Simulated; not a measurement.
Consider W in the bcc (W type) structure (space group Im-3m, No. 229; a = 3.1838 Å; relaxed with 0.1 eV smearing). Axes: x, y, z lie along the cube axes.

(Cell as relaxed with PBE.)

Levels (PAW): PBE (420 eV, no spin-orbit coupling); r2SCAN (500 eV, no spin-orbit coupling).

Each level relaxes its own structure.

```csv
base,PBE,r2SCAN
volume per atom,16.14 Å³,15.91 Å³
lattice parameter a,3.184 Å,3.169 Å
band gap,zero,zero
```

Modification: strain tensor (xx, yy, zz, yz, xz, xy) = (−0.15, −1.11, +0.58, +0.17, +0.65, +0.88) %; the atoms relax in the strained cell.

| quantity | PBE | r2SCAN |
|---|---|---|
| stress (xx, yy, zz, yz, xz, xy; compression positive) | (2.0, 5.1, -0.2, -0.4, -1.9, -2.5) GPa | (withheld) |
| shortest interatomic distance | 2.726 Å | (withheld) |
| energy relative to the base (free energy F) | +6.5 meV/atom | (withheld) |
| band gap | zero | (withheld) |

### Question
Given the PBE results, estimate those of r2SCAN.

### Answer

- stress (xx, yy, zz, yz, xz, xy; compression positive), r2SCAN: (2.0, 5.5, -0.4, -0.4, -2.0, -2.6) GPa
- shortest interatomic distance, r2SCAN: 2.713 Å
- energy relative to the base (free energy F), r2SCAN: +6.9 meV/atom
- band gap, r2SCAN: zero

PBE's shortest interatomic distance lies 0.013 Å above r2SCAN's (0.5 %); PBE's energy relative to the base lies 0.4 meV/atom below r2SCAN's; the two agree on the band gap. Neither level is exact; r2SCAN is the comparison here, not a measurement.

Stability against distortions was not tested. The final runs are not spin-polarised.
